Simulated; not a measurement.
# Al2CdS4: stress against strain

Al2CdS4 (I-4, 22.109 Å³/atom and stress up to 0.01 GPa in the relaxed cell, c along z) under an equal strain ε in the (001) plane with the normal axis free, as in a coherent film. PBEsol in a plane-wave DFT program (PAW, default set), 420 eV, 9×9×9 Γ-centred mesh, Fermi-Dirac smearing 0.05 eV; ions are relaxed, or left where forces stay under 0.02 eV/Å, within the symmetry of each cell. Stress is positive for a compressed cell.

Here s stands for strain and y for stress xx.

```
strain (%)  stress xx (GPa)
----------  ---------------
-1.50                  0.73
-0.75                  0.36
0.00                   0.00
0.75                  -0.32
1.50                  -0.64
3.00                      ?
```

Fit y of the 5 rows that show it with a straight line. Means: s 0, y 0.026. About the means, the sum of products is -2.5650 and the sum of squares of s is 5.6250; the slope is their ratio. Least squares gives y = 0.026 - 0.4560·s. Residuals (row less fit): 0.020, -0.008, -0.026, -0.004, 0.018; standard error 0.022 (degrees of freedom: 3). The slope gives the biaxial elastic modulus of this plane = 45.6 ± 0.9 GPa (± standard error of the fit, which holds the terms cut off).

Task: What does the fit predict for y at s = 3.00, and how far is the calculated value from it?

Result: y = 0.026 - 0.4560 × 3.00 = -1.342 GPa. The calculation gives -1.22 GPa, 0.122 GPa above the prediction (6.3 % of the range of y in the table). The row lies outside the fitted rows, so this is an extrapolation. From the scatter of the fitted rows alone, a prediction at this place has a standard error of 0.037 GPa, so the miss is 3.3 times that.

A polynomial of degree 2 through the 8 other runs of the series gives -1.20 there, so most of the miss is curvature that the fit leaves out. The start is a measured cell from the literature; how it stands against other phases or cation orders wasn't checked. Rows are the converged runs of the series near zero and its far end; series whose fitted rows scatter by over a few per cent of the range, as at a crossing or softening among them, aren't shown in this form, nor equations of state whose B0' disagrees with the runs' pressures. Most that stay on the fit to the last digits aren't either.
